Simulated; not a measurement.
```
TiWN2
1.0
   -0.07844     4.30513     4.39310
    4.23622    -0.01373     4.32374
    4.22203     4.22595     0.00046
Ti W N
4 4 8
Direct
  0.00629   0.01826   0.99532
  0.00646   0.01338   0.48022
  0.99401   0.48145   0.00486
  0.99330   0.48684   0.51966
  0.49654   0.96741   0.03760
  0.49574   0.97798   0.49568
  0.50338   0.53272   0.96235
  0.50427   0.52194   0.50435
  0.25526   0.26599   0.23780
  0.27605   0.24275   0.74271
  0.23934   0.73314   0.26391
  0.21498   0.76129   0.75970
  0.72391   0.25732   0.25716
  0.74478   0.23406   0.76231
  0.78498   0.73872   0.24017
  0.76072   0.76675   0.73621
```

Calculation: PBE (plane waves to 420 eV, PAW). Spin–orbit coupling is left out; the runs are not spin-polarised; with elements this heavy it can move edges by tenths of an eV. Its k-point mesh 5×5×5, Fermi–Dirac width 0.05 eV.

Q: From the relaxed cell above, work out the composition and order of this alloy cell, and its volume and bond lengths.

A: A 16-atom cell of (Ti,W)N started in the rock salt structure, site fractions Ti 0.500, W 0.500, short-range order 0.00 among the nearest mixed sites of the first mixed sublattice (a negative value favours unlike neighbours; a random alloy also has 0, but this cell is ordered, with Ti and W in alternating layers and −1.00 in the second shell), space group P-1 at the end.
```
Property                                                                                         Value
--------------------------------------------------------  --------------------------------------------
volume per atom                                                                                9.93 Å³
N–Ti bonds (within 1.22 times the sum of covalent radii)  2.148 Å on average, from 2.091 to 2.187 (24)
N–W bonds (within 1.22 times the sum of covalent radii)   2.174 Å on average, from 2.124 to 2.246 (24)
```
